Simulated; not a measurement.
AlN under load (space group P6_3mc), PBE with spin-orbit coupling, rigid bands run with an electronic-structure code. Condition of this run: hydrostatic pressure of 9 GPa (compression positive) (the target of the relaxation). Band gap 4.52 eV, N_c = 4.51e18 cm⁻³ and N_v = 6.02e19 cm⁻³ at 300 K, conductivity masses along y (a = (3.07, 0.00, 0.00) Å; b = (-1.54, 2.66, 0.00) Å; c = (0.00, 0.00, 4.90) Å) of 0.330 mₑ (electrons) and 3.70 mₑ (holes). Take k_BT = 0.02585 eV.

**Question.** A film of it is 5 nm thick, with its normal along the direction named. Estimate the confinement energies in an infinite well.

**Answer.** ħ²π²/(2m t²) = 0.376 eV·nm²/(m/mₑ × t²) gives 45.6 meV for electrons and 4.07 meV for holes, so the gap would widen to about 4.57 eV. Finite barriers and nonparabolic bands lower this, and with several valleys or bands the heaviest mass along the normal sets the lowest level, not this average.

**Question.** Find the intrinsic carrier density and the intrinsic Fermi level.

**Answer.** n_i = √(N_c N_v) exp(−E_g/2k_BT) = 1.65e19 × exp(−87.42) = 1.8e-19 cm⁻³. The level lies (k_BT/2) ln(N_v/N_c) = 33 meV from mid-gap (positive towards the conduction band). Each 0.1 eV added to the gap lowers n_i by a factor of 6.9.

**Question.** What thermal injection velocity √(2k_BT/πm) limits a ballistic channel along the direction named?

**Answer.** 9.37e6 cm/s for electrons and 2.80e6 cm/s for holes, a ratio of √(m_h/m_e) = 3.35, for dilute carriers.

Rigid bands with the computed gap; masses take one relaxation time for all states. Geometry: cell and atoms relaxed with PBEsol.
